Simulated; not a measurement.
A 16-atom cell of Be(S,Se) started in the zinc blende structure, site fractions S 0.500, Se 0.500, short-range order -0.17 among the nearest mixed sites of the first mixed sublattice (0 is random, a negative value favours unlike neighbours), space group Ima2 at the end, an ordered arrangement that its symmetry holds. The mixed sublattice has 8 sites.

The mixing enthalpy is taken against the end members in the zinc blende type, relaxed in the same cell and mesh.

Methods: PBE (plane waves to 420 eV, PAW); HSE06 (plane waves to 420 eV, PAW). Geometries and values that name no level are of the first. Scalar-relativistic, without spin–orbit coupling; PBE gaps are too small against experiment. Its k-point mesh 4×4×4, Fermi–Dirac width 0.01 eV. HSE06 ran on meshes of its own (3×3×3); its edges and gaps are taken over the mesh and over extra points off it, mostly where PBE has its edges.

```csv
cell,energy at zero smearing (eV)
BeS,-7975.724
BeSe,-44507.498
Be2SSe,-26241.335
```

### Question
Work out the mixing enthalpy per mixed site and the interaction parameter Ω of a regular solution.

### Answer
With x = 4/8 of the second end member, ΔH = [-26241.335 − 4/8 × (-7975.724) − 4/8 × (-44507.498)] / 8 = 34.5 meV against the separate end members. Ω = ΔH / x(1 − x) = 138 meV.
